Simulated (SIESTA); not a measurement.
## Short convergence ladders for CdSe (F-43m, 2 atoms in the cell)

```
CdSe
1.0
    0.00000     3.04013     3.04013
    3.04013     0.00000     3.04013
    3.04013     3.04013     0.00000
Cd Se
1 1
Direct
  0.00000   0.00000   0.00000
  0.25000   0.25000   0.25000
```

Base method: LDA PW92, numerical atomic orbitals DZP, PseudoDojo LDA standard norm-conserving potentials (rewritten from UPF to PSML) (SIESTA).

Base settings: XC.functional = LDA; XC.authors = PW92; potentials = PseudoDojo LDA standard; PAO.BasisSize = DZP; PAO.EnergyShift = 0.005 Ry; MeshCutoff = 300 Ry; kgrid.MonkhorstPack = 7 7 7; OccupationFunction = FD; ElectronicTemperature = 0.01 eV; MaxSCFIterations = 150.

Core times come from one kind of shared machine, to one figure; runs under 30 s give none.

**The force threshold of a relaxation**

On CdSe (R3m, 2 atoms in the cell): one atom moved by 0.15 angstrom.

In this ladder: MD.TypeOfRun = CG; MD.Steps = 40.

The mesh stays at the base's, so the ladder's end is converged at best in this setting alone.

Only quantities that move along the ladder and can be compared are tabulated.

| MD.MaxForceTol | free energy less the last step's (meV/atom) | relaxation steps |
|---|---|---|
| 0.2 eV/Ang | -0.22 | 2 |
| 0.1 eV/Ang | -0.22 | 2 |
| 0.05 eV/Ang | -0.22 | 2 |
| 0.03 eV/Ang | -0.22 | 2 |
| 0.02 eV/Ang | -0.22 | 2 |
| 0.01 eV/Ang | -0.22 | 2 |
| 0.005 eV/Ang | -0.22 | 2 |
| 0.002 eV/Ang | -0.22 | 2 |
| 0.001 eV/Ang | 0.00 | 5 |

Coarsest MD.MaxForceTol that holds the free energy within 0.2 meV/atom: not settled: the last two steps still differ by 0.22 meV/atom, over half the tolerance, so the ladder does not show it.

This difference is no energy left over from an unfinished relaxation, since the looser runs end lower than the tightest. It is an egg-box effect of the real-space mesh: at 0.02 eV/Ang the atoms are back at their ideal spacing, but the crystal as a whole has shifted against the mesh, and its free energy is -8066.7002 eV per cell, against -8066.6997 eV for the same crystal unshifted. The ladder thus shows the mesh's noise, not an error of the loose thresholds.

**The size of the supercell around a displaced atom**

On CdSe (F-43m, 4 atoms in the cell), and larger cells.

Steps: 2 x 1 x 1 supercell, one Se atom moved by 0.02 angstrom along z; 2 x 2 x 1 supercell, one Se atom moved by 0.02 angstrom along z; and so on, with the mesh thinned in proportion.

Only quantities that move along the ladder and can be compared are tabulated.

| atoms | largest change of a force by the displacement (eV/Å) | core time / last (rough) |
|---|---|---|
| 4 | 0.1217 | – |
| 8 | 0.1385 | 0.2 |
| 16 | 0.1406 | 0.4 |
| 24 | 0.1427 | 1 |

State of the largest change of a force by the displacement at the end of the ladder: still drifting one way, by 0.0042 eV/Å over the last two steps, so the last step is no safe reference.

On the base run: the starting cell has typed, rounded lattice constants, without a prior relaxation at this level. Its lattice was rescaled by up to half a per cent. Values carry the incompleteness of an atom-centred basis.
